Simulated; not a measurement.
# Solutes at Σ5 (310) [001] symmetric tilt in Al (fcc)

The numbers are results of PBE (plane waves to 420 eV, PAW), not measurements.

One solute atom a bicrystal cell (high coverage), four sites within 1.8 Å of a boundary against the site farthest from both (4.3 Å); the lowest of the four is given, negative where the solute is drawn in.

Spin-orbit coupling is left out.

| solute | segregation energy (eV) |
|---|---|
| one Al atom replaced by Si | -0.27 |
| one Al atom replaced by Ga | -0.17 |
| one Al atom replaced by Na | (withheld) |
| one Al atom replaced by Zn | -0.17 |
| one Al atom replaced by Li | -0.21 |
| one Al atom replaced by Cu | -0.34 |
| one Al atom replaced by Mg | (withheld) |
| one Al atom replaced by Sc | -0.42 |

**Question.** Complete the blanks.

**Answer.** 
- one Al atom replaced by Na, segregation energy (eV): -0.90
- one Al atom replaced by Mg, segregation energy (eV): -0.47
